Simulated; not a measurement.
AlN-ML on AlN-ML on AlN-ML on AlN-ML (facing Al atop N, held by symmetry; AlN-ML a predicted or substrate-bound sheet, here free), space group P3m1.

```
CELL_PARAMETERS angstrom
      3.12142     0.00000     0.00000
     -1.56071     2.70323     0.00000
      0.00000     0.00000    28.05000
ATOMIC_POSITIONS crystal
  Al 0.33333 0.66667 0.35749
  N  0.66667 0.33333 0.35649
  Al 0.66667 0.33333 0.45189
  N  0.00000 0.00000 0.45364
  Al 0.00000 0.00000 0.54689
  N  0.33333 0.66667 0.54834
  Al 0.33333 0.66667 0.64126
  N  0.66667 0.33333 0.64401
```

These are PBE+D3(BJ) (plane waves to 420 eV, PAW) values and carry that method's errors. Spin–orbit coupling is left out; PBE gaps are too small against experiment. Its k-point mesh 12×12×1, Fermi–Dirac width 0.01 eV. A dipole correction is on.

Question: List the levels next to the gap at Γ of this cell's own zone, from the top of the valence band (the table ends after a fixed count of bands, which can cut a degenerate set).

Answer: 
```tsv
band	E − E_v (eV)
v4	-1.851
v3	-0.937
v2	-0.617
v1	-0.617
c1	1.001
c2	2.598
c3	3.273
c4	3.903
```

c3 and c4 lie above the vacuum level on the side of the first layer listed. They belong to the continuum there, and their energies depend on the height of the vacuum in the cell.
